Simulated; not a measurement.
Structures of equal composition on the (111)B surface of 3C silicon carbide (C plane on top): (√3x√3)R30° Au adatom at H3; (√3x√3)R30° Au adatom at T4. The slabs share one bottom face, and each structure is named by its start. These are constructed structures in small cells; real faces may alloy, dewet or reconstruct in larger ones, and not all known structures of the face are among them. Slabs of about 11 Å with all that they carry, Fermi-Dirac smearing of 0.025 eV. Bottom of the slabs: H caps. Relaxed from the named starts with such symmetry as they have, on meshes of like density; energies extrapolated to zero smearing; no spin-orbit coupling, no U. Spin-polarised runs, if any, are marked in brackets, and their order is one that fits the cell; the others ran without spin. Where a second, spin-polarised start was run, the lower counts.

Host crystal: 3C silicon carbide, with a band gap (PBE, scalar-relativistic without spin-orbit coupling).

Computed with PBE (plane waves to 420 eV, PAW).

Question: Rank these by energy per 1x1 cell (lowest first), as PBE gives it.

Answer: (√3x√3)R30° Au adatom at H3 (0.000 eV, no gap over 0.04 eV on the mesh), (√3x√3)R30° Au adatom at T4 (0.025 eV, no gap over 0.04 eV on the mesh)
